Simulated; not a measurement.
Start from CdSiP$_{2}$ in the chalcopyrite structure (space group I-42d, No. 122; a = 5.644 Å, c = 10.500 Å). Axes: x, y, z lie along a, b, c of the conventional cell.

Computed with PBEsol (PAW, no spin-orbit coupling).

It is then changed as follows: a pure shear with ε_xz = ε_zx = 0.0204; the atoms relax in the strained cell.

Q: Predict the stress tensor and what it implies for the stiffness.

A: Stress of the strained cell less that of the base (GPa, compression positive):
```
   0.02    0.00   -2.21
   0.00   -0.01    0.00
  -2.21    0.00    0.01
```

Then −Δσ/γ with γ = 2ε = 0.0408 gives secant stiffness values (nonlinear terms included at this strain): C55 ≈ 54 GPa.

As a check, the harmonic strain energy −½ V₀ Δσ:ε is 5.9 meV/atom; the computed energy rise is 5.9 meV/atom.

Whether these cells are dynamically stable was not tested.
